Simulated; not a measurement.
Consider a (001) superlattice of 13 double layers of AlAs and 3 of GaAs (both in the zinc blende type), in-plane lattice that of Ge; the cell holds Al13As16Ga3.

Computed with PBE (plane waves to 420 eV, PAW). Scalar-relativistic, without spin–orbit coupling; PBE gaps are too small against experiment. Its k-point mesh 8×8×1, Fermi–Dirac width 0.01 eV.

Q: Predict its period and gap.

A: 
- period: 45.57 Å
- in-plane lattice vector: 4.078 Å
- strain of bulk AlAs held on this lattice, in plane and along the normal: +0.66 %, then -0.64 %
- strain of bulk GaAs held on this lattice, in plane and along the normal: +0.37 %, then -0.35 %
- PBE gap of the superlattice over the mesh and listed points off it: 1.16 eV
